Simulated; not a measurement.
Consider a 24-atom supercell of TiB$_{2}$ (space group P6/mmm, No. 191; a = 3.017 Å, c = 3.185 Å) at its relaxed geometry.

Method: Kohn–Sham DFT with the PBEsol functional, run with PAW and 420 eV plane waves, without spin-orbit coupling.

Before the change:

```
Item       Result
--------  -------
Pressure  0.0 GPa
```

It is then changed as follows: a neutral H interstitial (started 1.59 Å from the nearest host atom), atoms relaxed at fixed cell, starting from a slightly rattled geometry.

What happens to the pressure?

The pressure goes from zero to 3.7 GPa.

What does the calculation give for the final site of the added atom after the change?

The final site of the added atom is 2 B at 1.35 Å and 2 Ti at 1.74 Å.

In so small a cell the defect repeats every few ångströms: this is an ordered compound, not a dilute defect. A case with no gap was solved on a k-mesh chosen for an insulator, which is coarse for it. All final runs are without spin polarisation. The defect cell is not spin-polarised.
